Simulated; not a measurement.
Chalcopyrite LiInTe₂ was calculated with PBEsol (PAW).

Run with plane-wave cutoff 520 eV, 8×8×8 k mesh, Fermi–Dirac smearing 0.01 eV, scalar-relativistic PAW data made under PBE.

Shape and atoms are relaxed at each volume.

Pressure at four volumes; x = ln(V/32.391 Å³). One pressure is withheld.

```csv
V (Å³/atom),x,P (GPa)
31.096,-0.0408,?
31.743,-0.0202,0.545
32.391,0.0000,0.000
33.687,0.0392,-0.925
```

Q: Pass a parabola P(x) through the three rows shown, estimate the bulk modulus and its pressure derivative near zero pressure, and predict the withheld pressure.

A: Slopes between the rows: (0.000 − (0.545))/(0.0000 − (-0.0202)) = -26.98 and (-0.925 − (0.000))/(0.0392 − (0.0000)) = -23.60 GPa. Their difference over the span 0.0594 is c = 3.38/0.0594 = 56.9 GPa, so P(x) = 0.545 + (-26.98)(x − (-0.0202)) + 56.9 (x − (-0.0202))(x − (0.0000)). At the middle row B = −dP/dx = −[-26.98 + 56.9 × 0.0202] = 25.8 GPa, and B′ = dB/dP = 2c/B = 4.4. At x = -0.0408 the parabola gives 1.149 GPa; the run gives 1.157 GPa. The Birch–Murnaghan fit to the energies at all volumes has B0 = 25.8 GPa and B′ = 4.6.

Spin–orbit coupling is not included.
